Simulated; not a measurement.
## Be2C, response to strain

The reference is Be2C (space group Fm-3m, No. 225; a = 4.3285 Å). Axes: x, y, z lie along the cube axes.

Strains are applied to the cell and any free atomic positions relax; under biaxial strain the out-of-plane vector relaxes too.

The values are results of PBE, PAW, 420 eV (without spin-orbit coupling), not measurements.

Candidates:
(a) biaxial strain +2.00 %, plane normal [001], relaxed out of plane
(b) biaxial strain −2.50 %, plane normal [001], relaxed out of plane
(c) biaxial strain +1.50 %, plane normal [001], relaxed out of plane
(d) biaxial strain +3.00 %, plane normal [001], relaxed out of plane

For the base:

| Property | Value |
|---|---|
| Band gap | 1.17 eV |

Task: Order them by band gap, lowest first.

Result: (d) biaxial strain +3.00 %, plane normal [001], relaxed out of plane (0.72 eV), (a) biaxial strain +2.00 %, plane normal [001], relaxed out of plane (0.86 eV), (c) biaxial strain +1.50 %, plane normal [001], relaxed out of plane (0.93 eV), (b) biaxial strain −2.50 %, plane normal [001], relaxed out of plane (0.98 eV)

Whether these cells are dynamically stable was not tested.
